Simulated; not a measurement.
## A computed series for TiAl3: response to strain

Consider TiAl3 (space group I4/mmm, No. 139; a = 3.8483 Å, c = 8.6128 Å; relaxed with 0.1 eV smearing). Axes: x, y, z lie along a, b, c of the conventional cell.

Strains are applied to the cell and any free atomic positions relax; under biaxial strain the out-of-plane vector relaxes too; under stress the whole cell relaxes.

The values are results of an electronic-structure code, PBE, PAW, cutoff 420 eV, no SOC, not measurements.

Notes on the quantities. pressure: mean of the normal stresses, compression positive; energy relative to the base: free energy F.

| case | pressure | shortest interatomic distance | energy relative to the base | space group |
|---|---|---|---|---|
| base | 0.0 GPa | 2.721 Å | 0 meV/atom | I4/mmm (No. 139) |
| biaxial strain −2.69 %, plane normal [001], relaxed out of plane | 5.3 GPa | 2.648 Å | +20 meV/atom | I4/mmm (No. 139) |
| biaxial strain +0.44 %, plane normal [001], relaxed out of plane | -0.7 GPa | 2.733 Å | +0.5 meV/atom | I4/mmm (No. 139) |
| biaxial strain +1.59 %, plane normal [001], relaxed out of plane | -2.5 GPa | 2.764 Å | +6.1 meV/atom | I4/mmm (No. 139) |
| isotropic strain +0.98 % | -2.9 GPa | 2.748 Å | +4.4 meV/atom | I4/mmm (No. 139) |
| isotropic strain +1.10 % | -3.2 GPa | 2.751 Å | +5.5 meV/atom | I4/mmm (No. 139) |
| isotropic strain +3.50 % | -8.8 GPa | 2.816 Å | +52 meV/atom | I4/mmm (No. 139) |
| isotropic strain +4.74 % | -11.0 GPa | 2.850 Å | +92 meV/atom | I4/mmm (No. 139) |
| uniaxial stress, 8 GPa compression along z | – | 2.742 Å | +15 meV/atom | I4/mmm (No. 139) |
| tensor shear ε_yz = +0.18 % | 0.0 GPa | 2.720 Å | +0.1 meV/atom | C2/m (No. 12) |

Stability under load was not tested beyond the relaxation. All final runs are without spin polarisation.
